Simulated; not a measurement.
# W: thickness series

Consider W in the bcc (W type) structure (space group Im-3m, No. 229; a = 3.184 Å). Axes: x, y, z lie along the cube axes.

Free-standing slabs (1 atom(s) a layer) normal to [110] with 15 Å of vacuum; in-plane cell held at bulk.

Calculations: DFT with PBE, PAW potentials and a 420 eV plane-wave cutoff, no spin-orbit coupling.

Notes on the quantities. excess energy per area of both faces: slab less bulk energy over the cell's area: twice a surface energy; uncertain by up to 0.2 J/m²; layer's space group: with vacuum.

```tsv
case	excess energy per area of both faces	layer's space group	thickness between the outermost nuclei	shortest interatomic distance
base	–	–	–	2.757 Å
1 layer	–	Cmmm (No. 65)	–	2.757 Å
2 layers	6.23 J/m²	Cmme (No. 67)	2.07 Å	2.612 Å
3 layers	6.7 J/m²	Cmmm (No. 65)	4.36 Å	2.700 Å
4 layers	6.6 J/m²	Cmme (No. 67)	6.62 Å	2.695 Å
5 layers	6.6 J/m²	Cmmm (No. 65)	8.86 Å	2.692 Å
6 layers	6.6 J/m²	Cmme (No. 67)	11.10 Å	2.689 Å
7 layers	6.6 J/m²	Cmmm (No. 65)	13.36 Å	2.691 Å
```

Slab and bulk use different k-meshes, which limits the precision of the excess energy. No phonon test of stability was made. All final runs are without spin polarisation.
